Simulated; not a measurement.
Start of a relaxation of AlP/ZnS (001) superlattice on AlP, mixed-cation interfaces in a 2x1 pattern:

```
CELL_PARAMETERS angstrom
      7.79034     0.00000     0.00000
      0.00000     3.89517     0.00000
      0.00000     0.00000    32.73883
ATOMIC_POSITIONS crystal
  Zn 0.00000 0.00000 0.00000
  Al 0.50000 0.00000 0.00000
  P  0.25000 0.00000 0.04206
  P  0.75000 0.00000 0.04206
  Al 0.25000 0.50000 0.08411
  Al 0.75000 0.50000 0.08411
  P  0.00000 0.50000 0.12617
  P  0.50000 0.50000 0.12617
  Al 0.00000 0.00000 0.16822
  Al 0.50000 0.00000 0.16822
  P  0.25000 0.00000 0.21028
  P  0.75000 0.00000 0.21028
  Al 0.25000 0.50000 0.25234
  Al 0.75000 0.50000 0.25234
  P  0.00000 0.50000 0.29439
  P  0.50000 0.50000 0.29439
  Al 0.00000 0.00000 0.33645
  Al 0.50000 0.00000 0.33645
  P  0.25000 0.00000 0.37850
  P  0.75000 0.00000 0.37850
  Al 0.25000 0.50000 0.42056
  Al 0.75000 0.50000 0.42056
  P  0.00000 0.50000 0.46262
  P  0.50000 0.50000 0.46262
  Zn 0.00000 0.00000 0.50467
  Al 0.50000 0.00000 0.50467
  S  0.25000 0.00000 0.54595
  S  0.75000 0.00000 0.54595
  Zn 0.25000 0.50000 0.58723
  Zn 0.75000 0.50000 0.58723
  S  0.00000 0.50000 0.62850
  S  0.50000 0.50000 0.62850
  Zn 0.00000 0.00000 0.66978
  Zn 0.50000 0.00000 0.66978
  S  0.25000 0.00000 0.71106
  S  0.75000 0.00000 0.71106
  Zn 0.25000 0.50000 0.75234
  Zn 0.75000 0.50000 0.75234
  S  0.00000 0.50000 0.79361
  S  0.50000 0.50000 0.79361
  Zn 0.00000 0.00000 0.83489
  Zn 0.50000 0.00000 0.83489
  S  0.25000 0.00000 0.87617
  S  0.75000 0.00000 0.87617
  Zn 0.25000 0.50000 0.91745
  Zn 0.75000 0.50000 0.91745
  S  0.00000 0.50000 0.95872
  S  0.50000 0.50000 0.95872
```

All values below come from PBE (plane waves to 420 eV, PAW). Spin–orbit coupling is left out. Its k-point mesh 3×6×1, Fermi–Dirac width 0.01 eV.

Held fixed: cell quantities a, b, angles; free forces relaxed under 0.025 eV/Å.

What does it relax into, and how much energy is released?

The energy falls by 0.317 eV, and the end has space group Pmm2, which the start had and the run cannot lower.

```
CELL_PARAMETERS angstrom
      7.79034     0.00000     0.00000
      0.00000     3.89517     0.00000
      0.00000     0.00000    32.60101
ATOMIC_POSITIONS crystal
  Zn 0.00000 0.00000 0.00078
  Al 0.50000 0.00000 0.00313
  P  0.24890 0.00000 0.04133
  P  0.75110 0.00000 0.04133
  Al 0.25282 0.50000 0.08352
  Al 0.74718 0.50000 0.08352
  P  0.00000 0.50000 0.12502
  P  0.50000 0.50000 0.12643
  Al 0.00000 0.00000 0.16741
  Al 0.50000 0.00000 0.16844
  P  0.24866 0.00000 0.21013
  P  0.75134 0.00000 0.21013
  Al 0.24889 0.50000 0.25235
  Al 0.75111 0.50000 0.25235
  P  0.00000 0.50000 0.29496
  P  0.50000 0.50000 0.29413
  Al 0.00000 0.00000 0.33725
  Al 0.50000 0.00000 0.33628
  P  0.25214 0.00000 0.37896
  P  0.74786 0.00000 0.37896
  Al 0.24566 0.50000 0.42113
  Al 0.75434 0.50000 0.42113
  P  0.00000 0.50000 0.46295
  P  0.50000 0.50000 0.46385
  Zn 0.00000 0.00000 0.50014
  Al 0.50000 0.00000 0.50499
  S  0.25593 0.00000 0.54645
  S  0.74407 0.00000 0.54645
  Zn 0.25469 0.50000 0.58760
  Zn 0.74531 0.50000 0.58760
  S  0.00000 0.50000 0.62755
  S  0.50000 0.50000 0.63007
  Zn 0.00000 0.00000 0.66911
  Zn 0.50000 0.00000 0.67090
  S  0.24784 0.00000 0.71115
  S  0.75216 0.00000 0.71115
  Zn 0.24841 0.50000 0.75232
  Zn 0.75159 0.50000 0.75232
  S  0.00000 0.50000 0.79402
  S  0.50000 0.50000 0.79293
  Zn 0.00000 0.00000 0.83528
  Zn 0.50000 0.00000 0.83403
  S  0.25262 0.00000 0.87582
  S  0.74738 0.00000 0.87582
  Zn 0.24364 0.50000 0.91698
  Zn 0.75636 0.50000 0.91698
  S  0.00000 0.50000 0.95752
  S  0.50000 0.50000 0.95943
```
